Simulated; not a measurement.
The reference is BN (space group P6_3/mmc, No. 194; a = 2.500 Å, c = 6.412 Å; layered, stacked along the Cartesian z axis). Axes: x lies along a and z along c of the hexagonal cell.

Level of theory: PBEsol-D3(BJ) (PAW; 420 eV plane waves; no spin-orbit coupling).

Base values:

```
Property                         Value
-----------------------------  -------
Band gap                       4.08 eV
Shortest interatomic distance  1.444 Å
Smallest direct gap            4.49 eV
```

Modification: uniaxial strain ε_xx = −1.20 %, all other strain components held at zero; the atoms relax in the strained cell.

**Question.** What happens to the band gap, shortest interatomic distance, energy relative to the base, stress and smallest direct gap?

**Answer.** The band gap falls by 0.026 eV to 4.06 eV; the shortest interatomic distance decreases by 0.011 Å (1.444 Å → 1.433 Å); the energy goes up by 3.6 meV/atom; the stress (xx, yy, zz, yz, xz, xy; compression positive) comes out as (11.27, 2.71, 0.00, 0.00, 0.00, 0.00) GPa; the smallest direct gap rises by 0.03 eV, from 4.49 eV to 4.52 eV.

Whether these cells are dynamically stable was not tested.
